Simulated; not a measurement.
**A computed series for ZrC: response to strain**

The parent structure is ZrC in the rock salt structure (space group Fm-3m, No. 225; a = 4.709 Å; relaxed with 0.1 eV smearing). Axes: x, y, z lie along the cube axes.

Strains are applied to the cell and any free atomic positions relax.

The values are results of PBE/PAW, without spin-orbit coupling, not measurements.

Notes on the quantities. pressure: mean of the normal stresses, compression positive; energy relative to the base: free energy F.

| case | pressure | energy relative to the base | volume per atom |
|---|---|---|---|
| base | 0.0 GPa | 0 meV/atom | 13.05 Å³ |
| uniaxial strain ε_zz = −3.00 % | 7.6 GPa | +19 meV/atom | 12.66 Å³ |
| uniaxial strain ε_zz = −2.50 % | 6.2 GPa | +13 meV/atom | 12.72 Å³ |
| uniaxial strain ε_zz = −2.00 % | 4.9 GPa | +8.1 meV/atom | 12.79 Å³ |
| uniaxial strain ε_zz = −1.50 % | 3.6 GPa | +4.5 meV/atom | 12.86 Å³ |
| uniaxial strain ε_zz = −1.00 % | 2.3 GPa | +1.9 meV/atom | 12.92 Å³ |
| uniaxial strain ε_zz = −0.50 % | 1.1 GPa | +0.5 meV/atom | 12.99 Å³ |
| uniaxial strain ε_zz = +0.50 % | -1.1 GPa | +0.5 meV/atom | 13.12 Å³ |
| uniaxial strain ε_zz = +1.50 % | -3.1 GPa | +4.0 meV/atom | 13.25 Å³ |
| uniaxial strain ε_zz = +2.50 % | -5.0 GPa | +11 meV/atom | 13.38 Å³ |

Whether these cells are dynamically stable was not tested. The final runs are not spin-polarised.
